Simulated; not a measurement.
## monolayer 1T SnS2: the defect S vacancy + S vacancy (second shell)

Level of theory: PBE, PAW (plane waves to 420 eV). Details: 48-site cell; 3×3×1 Γ-centred k-points; start: the S site; S 3.70 Å away; no spin–orbit coupling; not converged in cell size; relaxed from one start, so a lower configuration may exist.

Neighbours after relaxation, in Å: of the emptied site: Sn 2.34, Sn 2.36, Sn 2.96, S 3.38; of the emptied site: Sn 2.29, Sn 2.94, Sn 3.05, S 3.45.

Formation energies E_f are those of the neutral cell. Chemical conditions: S-rich (Δμ(S) = 0.00 eV; only phases computed here count, gases as isolated molecules at 0 K); Sn-richest allowed (Δμ(S) = -0.24 eV, bounded by orthorhombic SnS; only phases computed here count, gases as isolated molecules at 0 K). Reference phases: S: S8 molecule in a box.

The name describes the start; the neighbours show where the atoms ended.

```json
[
 {"charge": "0", "moment (μB)": "not spin-polarised", "point group": "C1", "largest move off a lattice site (Å)": "0.49", "E_f, S-rich (eV)": "2.58", "E_f, Sn-richest allowed (eV)": "2.09"}
]
```

Point groups are those of the whole cell at tolerances of 0.03 and 0.1 Å ("near" where only the looser one holds); none is given for unsettled states.

All states together cost roughly 110 core-minutes.
